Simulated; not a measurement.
Base system: NaNbO3 in the cubic perovskite structure (space group Pm-3m, No. 221; a = 3.9483 Å; a model cell).

All numbers come from plane-wave PAW DFT at the r2SCAN level (unnamed code 500 eV), spin-orbit coupling left out.

For the base:

- Width of the top valence band: 1.09 eV
- Band gap: 2.09 eV
- Gap character: indirect, R → Γ
- Volume per atom: 12.31 Å³

One thing is altered: a hydrostatic pressure of 9 GPa.

### Question
What does the calculation give for the width of the top valence band after the change?

### Answer
The width of the top valence band goes up by 0.04 eV to 1.13 eV.

### Question
How does this affect the band gap?

### Answer
The band gap increases by 0.106 eV, from 2.09 eV to 2.19 eV.

### Question
What happens to the gap character?

### Answer
The gap character stays indirect, R → Γ.

### Question
Predict the new volume per atom.

### Answer
The volume per atom decreases by 0.50 Å³ (12.31 Å³ → 11.81 Å³).

Load acts through the strain it causes; cell and atoms are relaxed under it. Stability against distortions was not tested. Competing high-pressure phases were not computed. Many cubic perovskites are stable only at high temperature; tilts and polar distortions were not tested.
